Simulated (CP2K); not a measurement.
## How far to go with the k-point mesh: BP (R3m, 2 atoms in the cell)

```yaml
crystal:
  lattice:
    - [3.22632, 0.00000, 0.00000]
    - [1.61316, 2.79407, 0.00000]
    - [1.61316, 0.93136, 2.63428]
  atoms:
    - { symbol: B, position: [0.00633, 0.00633, 0.00633] }
    - { symbol: P, position: [0.25000, 0.25000, 0.25000] }
```

Method: CP2K 2026.2 with PBE, GPW, DZVP-MOLOPT-PBE-GTH basis, GTH-PBE potentials (POTENTIAL_UZH).

Base settings: CUTOFF = 400 Ry; REL_CUTOFF = 40 Ry; SMEAR/METHOD = FERMI_DIRAC; ELECTRONIC_TEMPERATURE = 580.23 K; KPOINTS/SCHEME = MONKHORST-PACK 4 4 4; GAMMA_CENTERED = T; XC_FUNCTIONAL = PBE; B/BASIS_SET = DZVP-MOLOPT-PBE-GTH-q3; B/POTENTIAL = GTH-PBE-q3; P/BASIS_SET = DZVP-MOLOPT-PBE-GTH-q5.

Moved along: GAMMA_CENTERED.

The second cell is the first with its lattice scaled by 0.98.

Only quantities that move along the ladder and can be compared are tabulated.

The starting cell has typed, rounded lattice constants, without a prior relaxation at this level. Its lattice was rescaled by up to half a per cent. One atom was moved a little off its site on purpose. Values carry the incompleteness of an atom-centred basis. In the base run, forces exceed 1 eV/Å.

```tsv
KPOINTS/SCHEME	free energy less the last step's (meV/atom)	energy of the compressed cell less the first (meV/atom)	pressure (GPa)	largest difference of a force vector from the last step's (eV/Å)	gap on the mesh (eV)
MONKHORST-PACK 2 2 2	1430.30	84.07	13.47	0.370	1.161
MONKHORST-PACK 3 3 3	308.49	30.79	1.84	0.108	1.191
MONKHORST-PACK 4 4 4	84.01	19.53	-0.60	0.037	1.314
MONKHORST-PACK 5 5 5	25.59	16.25	-1.30	0.013	1.122
MONKHORST-PACK 6 6 6	8.37	15.17	-1.53	0.005	1.235
MONKHORST-PACK 7 7 7	2.89	14.79	-1.61	0.002	1.150
MONKHORST-PACK 8 8 8	1.03	14.66	-1.63	0.001	1.144
MONKHORST-PACK 9 9 9	0.38	14.61	-1.64	0.000	1.182
MONKHORST-PACK 10 10 10	0.14	14.59	-1.65	0.000	1.129
MONKHORST-PACK 11 11 11	0.06	14.58	-1.65	0.000	1.162
MONKHORST-PACK 12 12 12	0.02	14.58	-1.65	0.000	1.136
MONKHORST-PACK 13 13 13	0.01	14.58	-1.65	0.000	1.135
MONKHORST-PACK 15 15 15	0.00	14.58	-1.65	0.000	1.129
MONKHORST-PACK 16 16 16	0.00	14.58	-1.65	0.000	1.144
```

Coarsest KPOINTS/SCHEME that holds the free energy within 5 meV/atom of the last step, with all finer ones: MONKHORST-PACK 7 7 7; the step before is off by 8.4 meV/atom.

Coarsest KPOINTS/SCHEME that holds the energy of the compressed cell less the first within 2 meV/atom of the last step, with all finer ones: MONKHORST-PACK 5 5 5; the step before is off by 5.0 meV/atom.

The energy difference between the two cells stays within 1 meV/atom of the last step's from MONKHORST-PACK 6 6 6 on, the total only from MONKHORST-PACK 9 9 9 on: much of the error is common to both cells and cancels.

The gap on the mesh jumps up and down from mesh to mesh; it is no smooth measure of convergence.
